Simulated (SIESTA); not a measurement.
Troubleshooting SIESTA: a failed run on CdS (P6_3mc, 12 atoms in the cell). The aim is a self-consistent single point with DFT, GGA PBE, numerical atomic orbitals DZP, PseudoDojo PBE standard norm-conserving potentials (rewritten from UPF to PSML).

Cell that was meant: a = 4.1823 Å, b = 4.1823 Å, c = 20.5223 Å, α = 90.00°, β = 90.00°, γ = 120.00°.

Part of the input:

```
OccupationMPOrder            0
ElectronicTemperature        0.136 eV

MaxSCFIterations             3
SCF.MustConverge             false
SCF.Mixer.Method             Broyden
SCF.Mixer.Weight             0.25
SCF.Mixer.History            8
```

Log, with long lists cut:

```
        iscf     Eharris(eV)        E_KS(eV)     FreeEng(eV)     dDmax    Ef(eV) dHmax(eV)
   scf:    1   -30374.515341   -30411.496884   -30411.496884  1.622252 -4.148178  9.641172
   scf:    2   -30431.011093   -30422.851595   -30422.851595  0.235620 -3.987327  3.691595
   scf:    3   -30425.265742   -30424.553137   -30424.553137  0.135713 -4.039172  0.286498
SCF_NOT_CONV: SCF did not converge  in maximum number of steps.
SCF_NOT_CONV: SCF did not converge  in maximum number of steps.
Geom step, scf iteration, dDmax, dHmax:    0     3      0.135713     0.021057
Geom step, scf iteration, dDmax, dHmax:    0     3      0.135713     0.021057

Using DM_out to compute the final energy and forces

   [... lines left out ...]
siesta: FreeEng =    -30424.553137
   [... lines left out ...]
siesta:      9    0.000085   -0.000049    0.059239
siesta:     10   -0.000085    0.000049    0.059239
siesta:     11   -0.000116    0.000066   -0.003339
siesta:     12    0.000116   -0.000066   -0.003339
siesta: ----------------------------------------
siesta:    Tot    0.000000    0.000000    0.009244

siesta: Stress tensor (static) (eV/Ang**3):
siesta:     0.001937    0.000044   -0.000000
siesta:     0.000044    0.001989   -0.000000
siesta:    -0.000000   -0.000000    0.004595

siesta: Cell volume =        310.873615 Ang**3

siesta: Pressure (static):
siesta:                Solid            Molecule  Units
siesta:          -0.00003094         -0.00003864  Ry/Bohr**3
siesta:          -0.00284054         -0.00354805  eV/Ang**3
siesta:          -4.55105248         -5.68460086  kBar
```

Diagnose the run.

The fault is an iteration limit that is too low, with the stop on failure switched off. The program then goes on with a density that is not self-consistent. To fix it, raise the limit and let the run stop on failure. The run ended unconverged after 3 iterations.

An input that runs soundly differs in these lines (not the only fix; some lines may just follow from the change or write a value another way):
```diff
-MaxSCFIterations             3
-SCF.MustConverge             false
+MaxSCFIterations             150
```

With that input, the run converged in 9 iterations: free energy E − TS -30424.5645 eV; top of the valence band (on the code's own zero) -4.85 eV; gap on the k-point mesh 1.30 eV; pressure -0.24 GPa; largest force (vector length) 0.059 eV/Å (DFT, GGA PBE, numerical atomic orbitals DZP, PseudoDojo PBE standard norm-conserving potentials (rewritten from UPF to PSML)).

On the sound input: the starting cell was generated: these elements placed on a structure prototype, without a prior relaxation; it need not be a known phase or ordering of this composition. Its lattice was rescaled by a random factor within 2.5 % of one. Values carry the incompleteness of an atom-centred basis.
